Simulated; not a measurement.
Base system: Pd in the fcc (Cu type) structure (space group Fm-3m, No. 225; relaxed with 0.1 eV smearing).

```
CELL_PARAMETERS angstrom
      0.00000     1.97266     1.97266
      1.97266     0.00000     1.97266
      1.97266     1.97266     0.00000
ATOMIC_POSITIONS crystal
  Pd 0.00000 0.00000 0.00000
```

Cartesian axes are those of the cell as printed.

All numbers come from PBE, no spin-orbit coupling, earlier PAW set.

Base values:

* **Pressure**: 0.0 GPa
* **Shortest interatomic distance**: 279.0 pm

Now apply this change: the cell is compressed by 0.66 % along z with no lateral relaxation; the atoms relax in the strained cell.

Q: What does the calculation give for the energy relative to the base after the change?

A: The energy increases by 0.4 meV/atom.

Q: Predict the new pressure.

A: The pressure (mean of the normal stresses, compression positive) goes from zero to 1.1 GPa.

Q: What happens to the shortest interatomic distance?

A: The shortest interatomic distance drops by 0.9 pm (279.0 pm → 278.1 pm).

No phonon test of stability was made. The final runs are not spin-polarised.
